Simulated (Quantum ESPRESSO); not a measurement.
## σxx against uniaxial strain in bcc Nb (space group 229): C11 (Quantum ESPRESSO, PBE)

```
CELL_PARAMETERS angstrom
     -1.62993     1.65475     1.65475
      1.62993    -1.65475     1.65475
      1.62993     1.65475    -1.65475
ATOMIC_POSITIONS crystal
  Nb 0.00000 0.00000 0.00000
```

Method: PBE, GBRV 1.5 ultrasoft (PBE) pseudopotentials (plane waves; Quantum ESPRESSO). Settings: ecutwfc = 52 Ry; ecutrho = 416 Ry; occupations = smearing; smearing = fd; degauss = 0.0036749 Ry; potentials = {Nb: nb_pbe_v1.uspp.F.UPF}; K_POINTS = automatic 36 36 36 0 0 0; conv_thr = 1e-10 Ry; mixing_beta = 0.5. The cell above is the first row's. The rows stretch one cube axis (x) by the strain ε and hold the other two. Stress is positive in tension. In all rows the k mesh is held.

| ε (%) | σxx (GPa) |
|---|---|
| -1.5 | ? |
| -1.0 | -2.30 |
| -0.5 | -1.04 |
| 0.0 | 0.20 |
| 0.5 | 1.42 |
| 1.0 | 2.60 |
| 1.5 | 3.76 |
| 2.0 | 4.88 |

### Question
Fit σxx against ε with a parabola, and predict the withheld value at ε = -1.5.

### Answer
Least squares gives σxx = 0.204 + 2.4519·ε - 0.0562·ε². Residuals (row less fit): 0.004, -0.004, -0.004, 0.004, 0.000, 0.005, -0.003; standard error 0.005 (degrees of freedom: 4). The slope at ε = 0, 2.4519 GPa per cent, gives C11 ≈ 100 × 2.4519 = 245 GPa, for the static lattice. At the withheld row, σxx = 0.204 + 2.4519 × (-1.5) - 0.0562 × (-1.5)² = -3.600 GPa. The calculation gives -3.59 GPa, 0.010 GPa above the prediction (0.1 % of the range of σxx in the table). The row lies outside the fitted rows, so this is an extrapolation. From the scatter of the fitted rows alone, a prediction at this place has a standard error of 0.009 GPa, so the miss is 1.1 times that.

Carrying the step between the two nearest rows on in a straight line would have given -3.56, off by 0.03; series whose last step already gives the withheld value aren't shown. The reference cell has the volume at which an earlier scan in this program and functional put its minimum by a fit. The unstrained cell stands at a pressure of -0.20 GPa, and the constants belong to that pressure. Spin polarisation is off. Without a gap such slopes are sensitive to mesh and smearing. Cutoffs and mesh are single choices, not tested for convergence of this quantity. Series with a scatter that would blur these digits, or in which a gap closes, are not shown. Strain series were run only where this level's volume lies within 10 % of a first guess from the measured size.
